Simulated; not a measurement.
# H on the unreconstructed (110) surface of RhAl (top plane Al + Rh), one in a 2x2 cell, started at the site 'top Al'

The numbers are results of PBE (plane waves to 420 eV, PAW), not measurements.

Set-up: 33 atoms, 6.5 Å thick at the start under the adsorbate (thin: gaps and levels are the slab's own); mesh 5x4x1; 0.1 eV smearing; dipole correction on; 16 atoms held, the rest relaxed; held to the start's symmetry, so lower structures may exist; no spin, no spin-orbit, no U, no dispersion correction.

```
Quantity                                                                                          Result
--------------------------------------------------------------  ----------------------------------------
adsorption energy against ½ H2(g)                                                                0.74 eV
work function of the top face                                                                    4.95 eV
change of the work function                                                                      0.13 eV
shift of the top vacuum level against the same slab when clean                                   0.13 eV
energy released by relaxation                                                                   0.095 eV
height of the binding atom over the top host atoms                                               1.793 Å
nearest host atoms of the binding atom                          Al at 1.65 Å, Rh at 3.22 Å, Rh at 3.22 Å
host atoms bonded to the adsorbate at the end                                                         Al
largest move of a host atom                                                                       0.07 Å
cost                                                                      around 10 core-minutes (rough)
```

Negative values mean binding.
